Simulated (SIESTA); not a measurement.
**Short convergence ladders for a (001) slab of SnS2 (cut from a parent of space group no. 164; 6 atoms in the cell)**

```yaml
crystal:
  lattice:
    - [3.63175, 0.00000, 0.00000]
    - [-1.81587, 3.14519, 0.00000]
    - [0.00000, 0.00000, 22.80569]
  atoms:
    - { symbol: Sn, position: [0.00000, 0.00000, 0.37129] }
    - { symbol: S, position: [0.33333, 0.66667, 0.43565] }
    - { symbol: S, position: [0.66667, 0.33333, 0.30694] }
    - { symbol: Sn, position: [0.00000, 0.00000, 0.62871] }
    - { symbol: S, position: [0.33333, 0.66667, 0.69306] }
    - { symbol: S, position: [0.66667, 0.33333, 0.56436] }
```

Base method: GGA PBE, numerical atomic orbitals TZP, PseudoDojo PBE standard norm-conserving potentials (rewritten from UPF to PSML) in SIESTA.

Base settings: XC.functional = GGA; XC.authors = PBE; potentials = PseudoDojo PBE standard; PAO.BasisSize = TZP; PAO.EnergyShift = 0.01 Ry; MeshCutoff = 300 Ry; kgrid.MonkhorstPack = 4 4 1; OccupationFunction = FD; ElectronicTemperature = 580.23 K; MaxSCFIterations = 150.

**The vacuum**

The mesh stays at the base's, so the ladder's end is converged at best in this setting alone.

Only quantities that move along the ladder and can be compared are tabulated; forces are left out, as grid noise moves with the cell.

| vacuum between outermost atoms (Å) | free energy less the last step's (meV/atom) | gap on the mesh (eV) |
|---|---|---|
| 3.0 | -39.43 | 1.474 |
| 4.0 | -19.06 | 1.583 |
| 5.0 | -0.21 | 1.591 |
| 6.0 | -0.06 | 1.591 |
| 7.0 | 0.03 | 1.591 |
| 8.0 | -0.07 | 1.591 |
| 10.0 | -0.10 | 1.591 |
| 12.0 | 0.04 | 1.591 |
| 14.0 | -0.12 | 1.591 |
| 17.0 | -0.12 | 1.591 |
| 20.0 | 0.00 | 1.591 |
| 30.0 | 0.00 | 1.591 |

Smallest vacuum between outermost atoms (Å) that holds the free energy within 0.5 meV/atom of the last step, with all finer ones: 5.0; the step before is off by 19 meV/atom.

Smallest vacuum between outermost atoms (Å) that holds the gap on the mesh within 0.05 eV of the last step, with all finer ones: 4.0; the step before is off by 0.12 eV.

**The cutoff of the real-space grid**

The k-mesh stays at the base's, so the ladder's end is converged at best in this setting alone.

Only quantities that move along the ladder and can be compared are tabulated.

```tsv
MeshCutoff	free energy less the last step's (meV/atom)
150 Ry (161 Ry used)	-11.96
180 Ry (196 Ry used)	-4.11
210 Ry (213 Ry used)	-3.84
255 Ry (286 Ry used)	-2.23
300 Ry (306 Ry used)	-1.22
360 Ry (362 Ry used)	-1.04
450 Ry (478 Ry used)	-0.07
600 Ry (644 Ry used)	0.00
```

Coarsest MeshCutoff that holds the free energy within 0.5 meV/atom of the last step, with all finer ones: 450 Ry (478 Ry used); the step before is off by 1.0 meV/atom.

Two neighbours can agree and both be off: 180 Ry and 210 Ry differ by 0.27 meV/atom in the free energy, yet lie 4.11 and 3.84 meV/atom from the last step.

On the base run: the starting cell has typed, rounded lattice constants, without a prior relaxation at this level. The slab is cut from that crystal, and its faces are unrelaxed. Its lattice was rescaled by up to half a per cent. Spin polarisation is off, which suits this slab of two whole closed-shell layers: the cut runs between layers and breaks no covalent bonds. Values carry the incompleteness of an atom-centred basis: at 3 and 4 Å of vacuum, orbitals of facing slabs overlap, so much of the drop in energy there can be basis-set superposition error and shouldn't be read as binding between layers.

Left out of this page: 1 run of the series outside the window shown, repeating another row's setting, or not comparable.
